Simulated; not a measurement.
Several settings converged on the (001) slab of Sb (cut from a parent of space group no. 166; 6 atoms in the cell)

```yaml
crystal:
  lattice:
    - [4.33155, 0.00000, 0.00000]
    - [-2.16578, 3.75123, 0.00000]
    - [0.00000, 0.00000, 23.81241]
  atoms:
    - { symbol: Sb, position: [0.00000, 0.00000, 0.29396] }
    - { symbol: Sb, position: [0.66667, 0.33333, 0.70604] }
    - { symbol: Sb, position: [0.66667, 0.33333, 0.45252] }
    - { symbol: Sb, position: [0.33333, 0.66667, 0.38894] }
    - { symbol: Sb, position: [0.33333, 0.66667, 0.61106] }
    - { symbol: Sb, position: [0.00000, 0.00000, 0.54749] }
```

Base method: PBEsol, default PAW files made with PBE (plane waves).

Base settings: basis.ecutwfc = 30.9 Ry; kpoints.mp_grid.grid = 8 8 1; hamiltonian.xc = pbesol; hamiltonian.pseudopotentials = {kind: paw} (the program's default PAW files); scf.occupations.method = fermi_dirac; scf.occupations.width = 0.0073 Ry.

The count of work is k-points × plane waves × bands × iterations; it is no time. 

**The k-point mesh**

Only quantities that move along the ladder and can be compared are tabulated.

| kpoints.mp_grid.grid | free energy less the last step's (meV/atom) | largest difference of a force vector from the last step's (eV/Å) | count of work / last |
|---|---|---|---|
| 2 2 1 | 210.91 | 1.601 | 0.046 |
| 3 3 1 | 0.67 | 0.697 | 0.069 |
| 4 4 1 | -24.31 | 0.435 | 0.071 |
| 5 5 1 | -14.14 | 0.160 | 0.089 |
| 6 6 1 | -11.31 | 0.123 | 0.12 |
| 7 7 1 | -8.45 | 0.045 | 0.14 |
| 8 8 1 | -0.46 | 0.062 | 0.18 |
| 9 9 1 | 2.15 | 0.033 | 0.21 |
| 10 10 1 | -0.08 | 0.029 | 0.25 |
| 12 12 1 | -1.67 | 0.018 | 0.34 |
| 14 14 1 | -0.51 | 0.012 | 0.43 |
| 16 16 1 | 0.09 | 0.008 | 0.54 |
| 19 19 1 | 0.06 | 0.002 | 0.71 |
| 23 23 1 | 0.00 | 0.000 | 1.0 |

Coarsest kpoints.mp_grid.grid that holds the free energy within 5 meV/atom of the last step, with all finer ones: 8 8 1, at 0.18 of the last step's count of work; the step before is off by 8.5 meV/atom.

Coarsest kpoints.mp_grid.grid that holds the forces within 0.02 eV/Å of the last step, with all finer ones: 12 12 1, at 0.34 of the last step's count of work; the step before is off by 0.029 eV/Å.

**The depth of the slab**

Both faces cut through a bilayer of Sb and break its short, strong bonds, so the surface energies below aren't those of the natural cleavage between bilayers.

Surface energy = (E_slab − N e_bulk)/2A, with e_bulk from the bulk crystal on its finest mesh (580 k-points); errors per atom of slab and bulk, whose meshes differ, grow with N.

The mesh stays at the base's, so the ladder's end is converged at best in this setting alone.

Only quantities that move along the ladder and can be compared are tabulated.

| atoms | unrelaxed surface energy (J/m²) | count of work / last |
|---|---|---|
| 6 | 1.548 | 0.15 |
| 12 | 1.584 | 0.51 |
| 18 | 1.565 | 1.0 |

Smallest size that holds the unrelaxed surface energy within 0.01 J/m²: not settled: the last two steps still differ by 0.019 J/m², over half the tolerance, so the ladder does not show it.

On the base run: the starting cell has typed, rounded lattice constants, without a prior relaxation at this level. The slab is cut from that crystal through its bilayers, not between them, and its faces are unrelaxed. Its lattice was rescaled by up to half a per cent. In the base run, forces exceed 1 eV/Å.

Keys are those of the program.
